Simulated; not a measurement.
zinc blende ZnSe, (001) cell, strained to GaP (held in plane at the lattice of GaP): strain -3.94 and -3.94 % in plane, +4.35 % along the normal after relaxing.

```
CELL_PARAMETERS angstrom
      3.89389     0.00000     0.00000
      0.00000     3.89389     0.00000
      0.00000     0.00000     5.98246
ATOMIC_POSITIONS crystal
  Zn 0.00000 0.00000 0.00000
  Se 0.50000 0.00000 0.25000
  Zn 0.50000 0.50000 0.50000
  Se 0.00000 0.50000 0.75000
```

Methods: PBE (plane waves to 420 eV, PAW); HSE06 (plane waves to 420 eV, PAW). Geometries and values that name no level are of the first. Scalar-relativistic, without spin–orbit coupling; PBE gaps are too small against experiment. Its k-point mesh 8×8×5, Fermi–Dirac width 0.01 eV. HSE06 ran on meshes of its own (5×5×4); its edges and gaps are taken over the mesh and over extra points off it, mostly where PBE has its edges.

All levels ran on one geometry.

```
level   mesh  gap (eV)  valence edge over the mean potential (eV)  conduction edge (eV)
-----  -----  --------  -----------------------------------------  --------------------
PBE    8×8×5      1.15                                       1.80                  2.95
HSE06  5×5×4       ___                                        ___                   ___
```

Question: Complete the blanks.

Answer: 
- HSE06, gap (eV): 2.27
- HSE06, valence edge over the mean potential (eV): 1.16
- HSE06, conduction edge (eV): 3.44
